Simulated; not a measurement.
# How the bulk modulus B0 of bcc Ca (high-temperature phase) moves with the method

No measured value is used here.

```tsv
level (code)	value (GPa)	cell (Å³/atom)
LDA	18.5	37.51
PBE	16.4	42.14
PBEsol	…	40.39
r²SCAN	17.6	43.32
```

Task: What belongs in the gaps?

Result: 
- PBEsol, value (GPa): 16.6

LDA, PBE, PBEsol, r²SCAN: symmetry holds this phase in the static calculation, where it need not be a minimum. Each level is taken at its own relaxed cell. Cutoffs differ between the levels. The program's density-functional and Hartree–Fock values are scalar-relativistic unless marked +SOC, with PAW data made under PBE.
